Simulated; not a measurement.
# Response to strain in NaI

The parent structure is NaI in the rock salt structure (space group Fm-3m, No. 225; a = 6.5281 Å). Axes: x, y, z lie along the cube axes.

Strains are applied to the cell and any free atomic positions relax; under biaxial strain the out-of-plane vector relaxes too.

All numbers come from PBE/PAW, without spin-orbit coupling.

Notes on the quantities. in-plane stress: mean in-plane stress (compression positive); energy relative to the base: free energy F.

| case | in-plane stress | ratio −ε⊥/ε∥ | energy relative to the base |
|---|---|---|---|
| base | – | – | 0 meV/atom |
| biaxial strain −2.08 %, plane normal [111], relaxed out of plane | +0.6 GPa | 0.87 | +2.6 meV/atom |
| biaxial strain −1.67 %, plane normal [111], relaxed out of plane | +0.5 GPa | 0.87 | +1.7 meV/atom |
| biaxial strain −0.83 %, plane normal [111], relaxed out of plane | +0.2 GPa | 0.89 | +0.4 meV/atom |
| biaxial strain −0.42 %, plane normal [111], relaxed out of plane | +0.1 GPa | – | +0.1 meV/atom |
| biaxial strain +0.42 %, plane normal [111], relaxed out of plane | -0.1 GPa | – | +0.1 meV/atom |
| biaxial strain +0.83 %, plane normal [111], relaxed out of plane | -0.2 GPa | 0.82 | +0.4 meV/atom |
| biaxial strain +1.67 %, plane normal [111], relaxed out of plane | -0.4 GPa | 0.84 | +1.5 meV/atom |
| biaxial strain +2.08 %, plane normal [111], relaxed out of plane | [?] | 0.84 | [?] |
| biaxial strain +2.50 %, plane normal [111], relaxed out of plane | -0.6 GPa | 0.84 | +3.3 meV/atom |

Problem. Fill in the withheld entries from the trend.

Solution. 
- biaxial strain +2.08 %, plane normal [111], relaxed out of plane, in-plane stress: -0.5 GPa
- biaxial strain +2.08 %, plane normal [111], relaxed out of plane, energy relative to the base: +2.3 meV/atom

Whether these cells are dynamically stable was not tested.
